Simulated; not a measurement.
Consider TlBiS2 (space group R-3m, No. 166).

```
TlBiS2
1.0
    2.07859     1.20008     7.44473
   -2.07859     1.20008     7.44473
    0.00000    -2.40015     7.44473
Tl Bi S
1 1 2
Direct
  0.50000   0.50000   0.50000
  0.00000   0.00000   0.00000
  0.26316   0.26316   0.26316
  0.73684   0.73684   0.73684
```

Cartesian axes are those of the cell as printed.

Method: PBE/PAW, no SOC.

Modification: the cell is compressed by 3.00 % along x with no lateral relaxation, atoms relaxed at fixed cell.

**Question.** Predict the stress tensor and what it implies for the stiffness.

**Answer.** Stress of the strained cell less that of the base (GPa, compression positive):
```
   2.49    0.00    0.00
   0.00    0.73    0.40
   0.00    0.40    0.94
```

Then −Δσ_ii/ε with ε = -0.0300 gives secant stiffness values (nonlinear terms included at this strain): C11 ≈ 83 GPa, C12 ≈ 24 GPa and C13 ≈ 31 GPa.

As a check, the harmonic strain energy −½ V₀ Δσ:ε is 6.5 meV/atom; the computed energy rise is 6.3 meV/atom.

Stability against distortions was not tested.
